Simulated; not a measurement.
Band offset of GaAs/ZnSe (110) on GaAs by the potential line-up, from a (110) superlattice of 7 layers of GaAs and 7 of ZnSe (both in the zinc blende type), in-plane lattice that of GaAs strained by -2 %; the cell holds Ga7As7Zn7Se7; the substrate's cell, relaxed on its own mesh, departs from cubic by 0.1 %. Offsets are the edge of ZnSe less that of GaAs.

Methods: PBE (plane waves to 420 eV, PAW); r2SCAN (plane waves to 500 eV, PAW); HSE06 (plane waves to 420 eV, PAW). Geometries and values that name no level are of the first. No spin–orbit coupling; PBE gaps are too small against experiment. Its k-point mesh 8×6×1, Fermi–Dirac width 0.01 eV. HSE06 ran on meshes of its own (5×4×5); its edges and gaps are taken over the mesh and over extra points off it, mostly where PBE has its edges.

```csv
quantity (eV),GaAs,ZnSe
valence edge over the bulk's mean potential (HSE06),1.478,0.991
conduction edge over the same (HSE06),2.623,3.262
```

In the superlattice the mean electrostatic potential energy in ZnSe lies -0.517 eV against that in GaAs (PBE).

Work out the offsets and the type of alignment.

Valence: 0.991 − (1.478) + (-0.517) = -1.00 eV. Conduction: 3.262 − (2.623) + (-0.517) = +0.12 eV. The junction is type I (straddling).
